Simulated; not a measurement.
The reference is WSe2 in the 2H-MoS2 type structure (space group P6_3/mmc, No. 194; a = 3.2995 Å, c = 13.1475 Å; layered, stacked along the Cartesian z axis).

Structures relaxed with r2SCAN+rVV10, scalar-relativistic without spin-orbit coupling, earlier PAW set.

Base:

Simulated powder pattern, Cu Kα1, λ = 1.54056 Å (kinematic, ideal powder, no thermal factors, no anomalous dispersion; the 8 strongest lines at most, above 2 %, up to 2θ = 90°):

```
2θ (°)  I/Imax (%)    hkl
------  ----------  -----
13.46           93  (002)
31.28           36  (100)
34.19           16  (102)
37.54          100  (103)
46.92           50  (105)
55.67           28  (110)
69.09           17  (203)
82.84           18  (118)
```

One thing is altered: Ir takes the place of Se on all its sites; the structure is relaxed again.

Question: Predict the new powder pattern.

Answer: 
Simulated powder pattern, Cu Kα1, λ = 1.54056 Å (kinematic, ideal powder, no thermal factors, no anomalous dispersion; the 8 strongest lines at most, above 2 %, up to 2θ = 90°):

| 2θ (°) | I/Imax (%) | hkl |
|---|---|---|
| 37.63 | 24 | (100) |
| 40.66 | 26 | (006) |
| 42.98 | 100 | (103) |
| 56.60 | 15 | (106) |
| 67.93 | 18 | (110) |
| 75.60 | 19 | (109) |
| 82.28 | 21 | (116) |
| 83.84 | 16 | (203) |

The indices refer to each structure's own conventional cell; one index is shown for lines that coincide.

Whether these cells are dynamically stable was not tested. As relaxed here, Ir2W is a hypothetical phase, not in the database extracts checked. The final runs are not spin-polarised. Ir2W changed shape or symmetry markedly on relaxing and may have left the parent's structure type.
